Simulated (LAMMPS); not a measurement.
MD from the melt across the composition of CdTe (zinc blende) with a share x of Cd sites Hg; each row has its own temperature.

Level of theory: classical MD, pair style sw, file CdTeZnSeHgS0.sw; code LAMMPS.

| x | volume | state | enthalpy | self-diffusion coefficient of Cd (not corrected for cell size) | T (K) |
|---|---|---|---|---|---|
| 0.25 | 35.56 ± 0.02 Å³/atom | liquid | -1.3650 ± 0.0009 eV/atom | (2.36 ± 0.08) × 10^-5 cm²/s | 1190 |
| 0.5 | 35.32 ± 0.02 Å³/atom | liquid | -1.2783 ± 0.0010 eV/atom | (2.01 ± 0.07) × 10^-5 cm²/s | 1090 |
| 0.75 | 34.80 ± 0.03 Å³/atom | liquid | -1.1818 ± 0.0004 eV/atom | (1.73 ± 0.07) × 10^-5 cm²/s | 1000 |

Caution: a run this short can hold a crystal over, or a liquid under, the potential's own melting point, which these runs don't give.

Caution: the real alloy melts over a range of temperatures, between its solidus and liquidus, and loses mercury when open.

States go by the mean squared displacement: a species diffuses where it passes 1.5 Å², still rises and gives D over 1e-6 cm²/s; a crystal has left its structure where atoms lie 0.35 Å off their sites on average or a cubic box changes its shape by 3 %, or the axial ratios of another lie 8 % off the starting cell's, which the potential's own relaxation can also do.

Errors of D are the spread over four groups of atoms in one short run; a floor of about 5 %, a picked value, is safer.

The ± values are statistical; the model's systematic error is not in them.
